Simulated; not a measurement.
NiAs-type CoSb, treated with BLYP (plane waves, PAW).

Settings: plane-wave cutoff 520 eV, 18×18×12 k mesh (along the axes of the cell as run), Fermi–Dirac smearing 0.05 eV, no spin polarisation, scalar-relativistic PAW data made under PBE.

Equation-of-state points:

```tsv
V (Å³/atom)	E − E_lowest (meV/atom)	P (GPa)
17.294	10.55	4.87
17.654	2.54	2.30
18.014	0.00	0.01
18.375	2.31	-2.02
18.735	8.91	-3.82
```

Task: Estimate the bulk modulus from the pressures at 17.654 and 18.375 Å³/atom, and compare it with a fit to all energies.

Result: B = −V dP/dV. Between V = 17.654 and 18.375 Å³/atom, dP/dV = (-2.02 − (2.30))/(18.375 − 17.654) = -5.99 GPa per Å³/atom; at the midpoint 18.014 Å³/atom this gives B ≈ 108 GPa. The third-order Birch–Murnaghan fit gives V0 = 18.016 Å³/atom, B0 = 108 GPa, B′ = 5.0, which lies within 1 % of that estimate.

Shape and atoms are relaxed at each volume.

Note: the bulk modulus comes from volumes at which shape and atoms were relaxed.

Spin–orbit coupling is not included.

The computed numbers hold no vibrational or temperature effects.

Cost on a shared machine: very roughly 8 core-minutes.

The program is an electronic-structure code.
